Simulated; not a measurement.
## Response to strain in hypothetical rock salt BN

The reference is BN in the rock salt structure (space group Fm-3m, No. 225; a = 3.503 Å; a hypothetical phase, not in the database extracts checked).

Strains are applied to the cell and any free atomic positions relax.

The values are results of PBE (plane waves to 420 eV, PAW, no spin-orbit coupling), not measurements.

```tsv
isotropic strain (%)	pressure (GPa)
-5.11	80.8
-3.04	42.0
0	0.0
2.47	?
5.74	-45.5
```

Fit P = P₀ − Bδ + Cδ² with δ = (1 + ε)³ − 1 to the rows shown and predict the withheld row.

Least squares on the printed values gives P₀ = -0.9 GPa, B = 417 GPa, C = 950 GPa (largest residual 1.5 GPa); this predicts -27.1 GPa, and the run gives -24.1 GPa, 3.0 higher.

A case with no gap was solved on a k-mesh chosen for an insulator, which is coarse for it. Whether these cells are dynamically stable was not tested. All final runs are without spin polarisation.

The program is an electronic-structure code.
